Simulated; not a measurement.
Related cells compared by their size of the site moment on Co.

Cell A: a sheet of composition Co3 laid out as a (0001) plane of Co (hcp, P6₃/mmc), 3 atoms, hexagonal cell of 2.49 Å (5.4 Å²), symmetry P-6m2, 4.0 Å thick under 16 Å of vacuum, in-plane vectors held at the crystal's; planes from bottom to top: Co × 3; all atoms within 0.5 Å of the crystal's sites, so no reconstruction; a model cell; spin state with PBE: parallel moments, net moment 5.1 μB a cell, k-point mesh 21×21×1.
```yaml
crystal:
  lattice:
    - [2.49334, 0.00000, 0.00000]
    - [-1.24667, 2.15930, 0.00000]
    - [0.00000, 0.00000, 20.02887]
  atoms:
    - { symbol: Co, position: [0.00000, 0.00000, 0.40107] }
    - { symbol: Co, position: [0.33333, 0.66667, 0.50000] }
    - { symbol: Co, position: [0.00000, 0.00000, 0.59893] }
```

Cell B: a sheet of composition Co3H laid out as a (0001) plane of Co (hcp, P6₃/mmc), 4 atoms, hexagonal cell of 2.49 Å (5.4 Å²), symmetry P3m1, 4.9 Å thick under 16 Å of vacuum, in-plane vectors held at the crystal's; planes from bottom to top: Co × 3 | H; added, foreign or displaced atoms, above the top plane: H bound to 3 Co at 1.70 Å; a model cell; spin state with PBE: parallel moments, net moment 4.6 μB a cell, k-point mesh 21×21×1.
```
CELL_PARAMETERS angstrom
      2.49334     0.00000     0.00000
     -1.24667     2.15930     0.00000
      0.00000     0.00000    20.96927
ATOMIC_POSITIONS crystal
  Co 0.00000 0.00000 0.38393
  Co 0.33333 0.66667 0.47726
  Co 0.00000 0.00000 0.57362
  H  0.66667 0.33333 0.61640
```

Cell C: a slab of Co (hcp, P6₃/mmc) cut along (0001), 4 atoms, hexagonal cell of 2.49 Å (5.4 Å²), symmetry P3m1, 5.2 Å thick under 16 Å of vacuum, in-plane vectors held at the crystal's; planes from bottom to top: Co × 3 | O, its two faces unlike (dipole correction applied); added, foreign or displaced atoms, above the top plane: O bound to 3 Co at 1.78 Å; spin state with PBE: parallel moments, net moment 3.7 μB a cell, k-point mesh 21×21×1.
```
Co3O
1.0
    2.49334     0.00000     0.00000
   -1.24667     2.15930     0.00000
    0.00000     0.00000    21.13755
Co O
3 1
Direct
  0.00000   0.00000   0.37778
  0.33333   0.66667   0.47002
  0.00000   0.00000   0.57270
  0.66667   0.33333   0.62235
```

All numbers come from an electronic-structure code, plane waves with PAW, its PAW set soft_1, cutoff 420 eV, 500 eV for r2SCAN. The structures are at rest with PBE, within the held lattices; other levels are single points on them. Neutral cells; Fermi-Dirac smearing of at most 0.10 eV in the solids, energies taken to zero width. The lattices are those relaxed with PBE or held as stated, so at other levels the solids can be strained, which adds to the spread. The d electrons get no Hubbard U. Spin states are those reached from the starting moments, not proven ground states. Values are for these cell sizes. A dispersion term ran beside these levels; it doesn't touch the electrons. Spin density integrated in a sphere around each atom; mean over the atoms, with the range where they differ.

Values (μB):

```json
[
 {"cell": "A", "PBE": "1.76 (1.73 to 1.77)", "r2SCAN": "1.96 (1.92 to 1.99)"},
 {"cell": "B", "PBE": "1.55 (1.17 to 1.75)", "r2SCAN": "1.82 (1.53 to 1.99)"},
 {"cell": "C", "PBE": "1.26 (0.23 to 1.79)", "r2SCAN": "1.46 (0.39 to 2.02)"}
]
```

With PBE the value is lowest for C and highest for A. With r2SCAN the value is lowest for C and highest for A.
